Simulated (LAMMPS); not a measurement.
Ni (fcc) at 2070 K and zero pressure, started from the crystal, with several potentials, in cells of their own sizes.

Models:
- EAM-type CuNi.eam.alloy: classical MD, pair style eam/alloy, file CuNi.eam.alloy (LAMMPS); Onat and Durukanoglu, J Phys Cond Matt, 26, 035404 (2014)
- EAM-type Ni.adp: classical MD, pair style adp, file Ni.adp (LAMMPS); Mishin et al, Acta Mater, 53, 4029 (2005)
- EAM-type NiAlH_jea.eam.alloy: classical MD, pair style eam/alloy, file NiAlH_jea.eam.alloy (LAMMPS); Moody and Baskes, Modell Sim Mater Sci Eng, 3, 289-307 (1995)
- EAM-type smf7: classical MD, pair style eam, the elements' _smf7.eam files (smf7) (LAMMPS); Foiles, Phys Rev B 32, 7685 (1985)
- MEAM library.meam-Ni: classical MD, pair style meam, file library.meam (library.meam-Ni) (LAMMPS); Baskes, Phys Rev B, 46, 2727-2742 (1992)
- SNAP Ni_Zuo_JPCA2020.quadratic.snap: MD with a machine-learned potential, pair style snap, file Ni_Zuo_JPCA2020.quadratic.snap (LAMMPS); Y. Zuo, C. Chen, X, Li, Z. Deng, Y. Chen, J. Behler, G. Csányi, A. V. Shapeev, A. P. Thompson, M. A. Wood, S. P. Ong, "Performance and Cost Assessment of Machine Learning Interatomic Potentials" J. Phys. Chem. A 124, 4, 731-745 (2020)

```csv
potential,state,volume,first peak of g(r),coordination number,self-diffusion coefficient of Ni (not corrected for cell size),mean phonon frequency,rough cost (ms per atom and simulated ps)
EAM-type CuNi.eam.alloy,liquid,12.951 ± 0.002 Å³/atom,"2.41 Å, height 2.5",12.6 (counted to 3.42 Å),(7.3 ± 0.1) × 10^-5 cm²/s,4.8 THz,1 to 3
EAM-type Ni.adp,crystal; no diffusion seen in 30 ps,11.780 ± 0.002 Å³/atom,"2.48 Å, height 3.1",12.5 (counted to 3.22 Å),-,5.5 THz,1 to 3
EAM-type NiAlH_jea.eam.alloy,liquid,12.9939 ± 0.0005 Å³/atom,"2.45 Å, height 2.4",13.0 (counted to 3.46 Å),(7.8 ± 0.2) × 10^-5 cm²/s,4.7 THz,0.3 to 1
EAM-type smf7,crystal; no diffusion seen in 30 ps,12.209 ± 0.001 Å³/atom,"2.49 Å, height 3.1",12.5 (counted to 3.26 Å),-,5.8 THz,0.3 to 1
MEAM library.meam-Ni,crystal; no diffusion seen in 30 ps,11.409 ± 0.001 Å³/atom,"2.51 Å, height 4.6",12.0 (counted to 3.06 Å),-,8.7 THz,3 to 10
SNAP Ni_Zuo_JPCA2020.quadratic.snap,liquid,12.6 ± 0.1 Å³/atom,"2.40 Å, height 2.5",12.8 (counted to 3.42 Å),(7.0 ± 0.3) × 10^-5 cm²/s,-,30 to 100
```

Costs are rough: whole-run CPU time with set-up and analysis, from shared machines, in bands a factor of about three wide.

Caution (row EAM-type Ni.adp): this crystal lies over the melting point of about 1800 K that EAM-type Ni.adp gives, so it is superheated.

Caution (row EAM-type smf7): this crystal lies over the melting point of about 1810 K that EAM-type smf7 gives, so it is superheated.

Caution: the potential MEAM library.meam-Ni is a first-neighbour MEAM set with a 4 Å cutoff, used here without a parameter file and away from the static properties it was fitted to.

Caution (row SNAP Ni_Zuo_JPCA2020.quadratic.snap): this small crystal (256 atoms) melted by itself, so 2070 K lies over the potential's own melting point, which these runs don't give. The volume is averaged over only 15 ps and may take in part of the melting, so it may be too low for the liquid.

States go by the mean squared displacement: a species diffuses where it passes 1.5 Å², still rises and gives D over 1e-6 cm²/s; a crystal has left its structure where atoms lie 0.35 Å off their sites on average or a cubic box changes its shape by 3 %, or the axial ratios of another lie 8 % off the starting cell's, which the potential's own relaxation can also do.

Errors of D are the spread over four groups of atoms in one short run; a floor of about 5 %, a picked value, is safer.

The ± values are statistical; the model's systematic error is not in them.
